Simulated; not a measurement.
Band offset of BeSe/ZnS (110) on BeSe by the potential line-up, from a (110) superlattice of 5 layers of BeSe and 15 of ZnS (both in the zinc blende type), in-plane lattice that of BeSe; the cell holds Be5Se5Zn15S15. Offsets are the edge of ZnS less that of BeSe.

Levels used, each named beside its values: PBE (plane waves to 420 eV, PAW); HSE06 (plane waves to 420 eV, PAW). Geometries and values that name no level are of the first. No spin–orbit coupling; PBE gaps are too small against experiment. Its k-point mesh 7×5×1, Fermi–Dirac width 0.01 eV. HSE06 ran on meshes of its own (6×4×6, 6×4×5); its edges and gaps are taken over the mesh and over extra points off it, mostly where PBE has its edges.

```csv
quantity (eV),BeSe,ZnS
valence edge over the bulk's mean potential (HSE06),1.231,2.255
conduction edge over the same (HSE06),4.740,5.410
```

In the superlattice the mean electrostatic potential energy in ZnS lies -1.162 eV against that in BeSe (PBE).

### Question
Work out the offsets and the type of alignment.

### Answer
Valence: 2.255 − (1.231) + (-1.162) = -0.138 eV. Conduction: 5.410 − (4.740) + (-1.162) = -0.492 eV. The junction is type II (staggered).
